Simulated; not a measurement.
# SiC (model structure, started from the GeS type, Pnma, No. 62, 8 atoms in the cell): formation enthalpy by level of theory

No measured value is used here.

```csv
level (code),value (eV/atom)
PBE,[?]
PBEsol,-0.050
PBE-D3(BJ),-0.049
```

Task: Some entries are withheld; supply them.

Result: 
- PBE, value (eV/atom): -0.017

Each level is taken at its own relaxed cell. The program's density-functional and Hartree–Fock values are scalar-relativistic unless marked +SOC, with PAW data made under PBE.

A model structure was made by putting elements into a prototype or built by hand; it is no filed structure, need not be a known phase, and can be a saddle point held by its symmetry.
